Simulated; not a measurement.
## Energy of YSi2 (space group No. 70) less that of AlB2-type YSi2, by level of theory

No measured value is used here. Both cells are hypothetical, built from structure prototypes at full YSi2 stoichiometry; the one in No. 70 is of the C54 (TiSi2) type.

| level (code) | value (meV/atom) |
|---|---|
| PBE | ___ |
| PBEsol | 234 |
| PBE-D3(BJ) | 240 |

### Question
Complete the blanks.

### Answer

- PBE, value (meV/atom): 229

Each level is taken at its own relaxed cell. The program's density-functional and Hartree–Fock values are scalar-relativistic unless marked +SOC, with PAW data made under PBE.
